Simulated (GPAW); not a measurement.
GPAW run on a hypothetical site-swapped SrZrO3 (Pm-3m, 20 atoms in the cell): self-consistent single point. Sr sits inside the oxygen octahedra and Zr on the twelve-fold site, the reverse of the real perovskite.

Method: PBEsol, GPAW PAW datasets PBEsol (made by gpaw-setup) (plane waves; GPAW 25.7.0).

The change in words: 2 x 2 x 1 supercell at the zone centre alone; kpts: 4 4 4 → 1 1 1; nbands: -13 → -28. Reference geometry:
```xyz
5
Lattice="4.0940 0.0000 0.0000 0.0000 4.0940 0.0000 0.0000 0.0000 4.0940" Properties=species:S:1:pos:R:3 pbc="T T T"
Sr     0.0000     0.0000     0.0000
Zr     2.0470     2.0470     2.0470
O      0.0000     0.0000     2.0470
O      2.0470     0.0000     0.0000
O      0.0000     2.0470     0.0000
```

Reference input (self-consistent single point, DFT PBEsol, plane waves, GPAW PAW datasets PBEsol (made by gpaw-setup)): mode = pw; ecut = 900 eV; xc = PBEsol; kpts = 4 4 4; mesh shift (steps) = 0 0 0; occupations.name = methfessel-paxton; occupations.width = 0.05 eV; occupations.order = 0; nbands = -13; convergence.density = 1e-05 e/electron; convergence.energy = 1e-05 eV/electron; symmetry.symmorphic = false. This run's input differs from it in these lines:

```diff
@@ -4,11 +4,26 @@
 
-atoms = Atoms(['Sr', 'Zr', 'O', 'O', 'O'],
-              cell=[[4.094000, 0.000000, 0.000000],
-                    [0.000000, 4.094000, 0.000000],
+atoms = Atoms(['Sr', 'Sr', 'Sr', 'Sr', 'Zr', 'Zr', 'Zr', 'Zr', 'O', 'O', 'O', 'O', 'O', 'O', 'O', 'O', 'O', 'O', 'O', 'O'],
+              cell=[[8.188000, 0.000000, 0.000000],
+                    [0.000000, 8.188000, 0.000000],
                     [0.000000, 0.000000, 4.094000]],
               scaled_positions=[[0.000000, 0.000000, 0.000000],
+                                [0.000000, 0.500000, 0.000000],
+                                [0.500000, 0.000000, 0.000000],
+                                [0.500000, 0.500000, 0.000000],
+                                [0.250000, 0.250000, 0.500000],
+                                [0.250000, 0.750000, 0.500000],
+                                [0.750000, 0.250000, 0.500000],
+                                [0.750000, 0.750000, 0.500000],
+                                [0.000000, 0.000000, 0.500000],
+                                [0.000000, 0.500000, 0.500000],
+                                [0.500000, 0.000000, 0.500000],
                                 [0.500000, 0.500000, 0.500000],
-                                [0.000000, 0.000000, 0.500000],
-                                [0.500000, 0.000000, 0.000000],
-                                [0.000000, 0.500000, 0.000000]],
+                                [0.250000, 0.000000, 0.000000],
+                                [0.250000, 0.500000, 0.000000],
+                                [0.750000, 0.000000, 0.000000],
+                                [0.750000, 0.500000, 0.000000],
+                                [0.000000, 0.250000, 0.000000],
+                                [0.000000, 0.750000, 0.000000],
+                                [0.500000, 0.250000, 0.000000],
+                                [0.500000, 0.750000, 0.000000]],
               pbc=True)
@@ -17,5 +32,5 @@
             xc='PBEsol',
-            kpts={'size': (4, 4, 4), 'gamma': True},
+            kpts=(1, 1, 1),
             occupations={'name': 'methfessel-paxton', 'width': 0.05, 'order': 0},
-            nbands=-13,
+            nbands=-28,
             convergence={'density': 1e-05, 'energy': 1e-05},
```

The program printed (abridged):

```
     iter     time        total  log10-change:
                         energy   eigst   dens
iter:   1 --:--:--  -154.626249
iter:   2 --:--:--  -139.169858   -0.53  -0.80
iter:   3 --:--:--  -108.734582   -0.14  -0.87
iter:   4 --:--:--  -107.251737   -1.52  -1.07
iter:   5 --:--:--  -107.007145   -1.47  -1.12
   [... 36 lines left out ...]
iter:  42 --:--:--  -105.258116   -5.08  -2.75
iter:  43 --:--:--  -105.261476   -5.22  -2.81
iter:  44 --:--:--  -105.257881   -5.60  -2.36
iter:  45 --:--:--  -105.258888   -5.26  -2.81
iter:  46 --:--:--  -105.257916c  -6.08  -2.71
iter:  47 --:--:--  -105.259457c  -5.76  -2.90
   [... lines left out ...]
iter: 100 --:--:--  -105.256611c  -8.69c -4.08

Did not converge!

Here are some tips:

1) Make sure the geometry and spin-state is physically sound.
2) Use less aggressive density mixing.
3) Solve the eigenvalue problem more accurately at each scf-step.
4) Use a smoother distribution function for the occupation numbers.
5) Try adding more empty states.
6) Use enough k-points.
7) Don't let your structure optimization algorithm take too large steps.
8) Solve the Poisson equation more accurately.
9) Better initial guess for the wave functions.

See details here:

    https://gpaw.readthedocs.io/documentation/convergence.html
Traceback (most recent call last):
   [... frames left out ...]
gpaw.KohnShamConvergenceError: Did not converge!  See text output for help.
```

The run ended unconverged after 100 iterations. 

The starting cell comes from a database of published structures, whose entry has the Sr and Zr sites swapped. It was not relaxed at this level, and the failure to converge says nothing about real SrZrO3.

Cost on one core of a shared machine: roughly 7 min.
